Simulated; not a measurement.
```xyz
64
Lattice="11.5702 0.0002 -0.0027 0.0002 11.5810 -0.0001 -0.0027 -0.0001 11.5882" Properties=species:S:1:pos:R:3 pbc="T T T"
Zn     5.7817     0.0037    -0.0034
Zn     8.6764     2.8387    -0.0640
Zn     8.6217     0.0048     2.8972
Zn     0.0020    -0.0017    -0.0603
Zn     2.8961     2.8613    -0.0303
Cd     5.7617     5.7795    -0.0233
Zn     8.6773     8.7488    -0.0643
Zn     2.9379    -0.0049     2.8994
Zn     5.7578     2.8374     2.9266
Cd     8.6518     5.7789     2.9206
Zn     5.7795    -0.0038     5.7972
Zn     8.6488     2.8615     5.8495
Zn     8.6733    -0.0028     8.6859
Zn     0.0308     5.7908    -0.0914
Zn     2.8941     8.7119    -0.0311
Cd     0.0243     2.8708     2.9071
Zn     2.9202     5.7921     2.9256
Zn     5.7596     8.7415     2.9240
Zn    -0.0010     0.0014     5.8504
Zn     2.9154     2.8963     5.8288
Zn     5.7566     5.7922     5.8245
Zn     8.6467     8.7126     5.8541
Zn     2.8920     0.0026     8.6885
Zn     5.7792     2.8646     8.6652
Zn     8.7006     5.7913     8.6618
Cd     0.0247     8.7090     2.8829
Zn     0.0256     5.7931     5.8828
Zn     2.9202     8.6929     5.8192
Zn     0.0051     2.8928     8.6845
Zn     2.8724     5.7923     8.6666
Zn     5.7825     8.7161     8.6604
Zn    -0.0024     8.6898     8.6914
Se     7.2160     1.4609     1.4388
Se    10.1254     4.3394     1.2633
Se    10.0370     1.3620     4.4335
Se     1.5276     1.3364     1.3604
Se     4.2636     4.2385     1.5302
Se     7.2239     7.4274     1.4368
Se    10.0504    10.2394     1.3612
Se     4.3278     1.4311     4.3746
Se     7.1315     4.2425     4.4443
Se    10.1338     7.2485     4.5324
Se     7.2121     1.4118     7.2558
Se    10.1299     4.3220     7.2430
Se    10.1361     1.4320    10.0962
Se     1.5371     7.1514     1.3557
Se     4.3367    10.1365     1.4368
Se     1.5189     4.4253     4.4521
Se     4.3523     7.2551     4.3541
Se     7.2210    10.1370     4.3687
Se     1.4529     1.4584     7.2559
Se     4.3377     4.3424     7.2709
Se     7.2141     7.2353     7.2578
Se    10.1211    10.1362     7.2692
Se     4.3484     1.4399    10.1229
Se     7.2985     4.2600    10.0340
Se    10.1164     7.2559    10.1179
Se     1.5370    10.2275     4.4388
Se     1.4563     7.2665     7.2600
Se     4.3436    10.1542     7.2428
Se     1.4699     4.3216    10.1064
Se     4.2601     7.3260    10.0298
Se     7.2071    10.1586    10.1070
Se     1.4399    10.1349    10.1166
```

The mixing enthalpy is taken against the end members in the zinc blende type (which need not be the stable form of CdSe), relaxed in the same cell and mesh.

Calculation: PBE (plane waves to 420 eV, PAW). No spin–orbit coupling; PBE gaps are too small against experiment. Its k-point mesh 2×2×2 shifted by 0.5, 0.5, 0.5, Fermi–Dirac width 0.01 eV.

Task: Give the composition and order of this alloy cell, and its volume, bond lengths, mixing enthalpy and gap.

Result: A 64-atom cell of (Zn,Cd)Se started in the zinc blende structure, site fractions Zn 0.875, Cd 0.125, short-range order 0.00 among the nearest mixed sites of the first mixed sublattice (0 is random, a negative value favours unlike neighbours), space group P1 at the end.
The volume per atom comes out as 24.26 Å³, the Se–Zn bonds (within 1.22 times the sum of covalent radii) is 2.489 Å on average, from 2.464 to 2.508 (112) and the Cd–Se bonds (within 1.22 times the sum of covalent radii) is 2.647 Å on average, from 2.637 to 2.654 (16). The mixing enthalpy per site of the mixed sublattice is 12 meV and the departure of the mean lattice parameter from Vegard's line is under 0.15 %, inside the noise of the relaxations. The PBE gap over the mesh and listed points off it comes out as 1.02 eV.
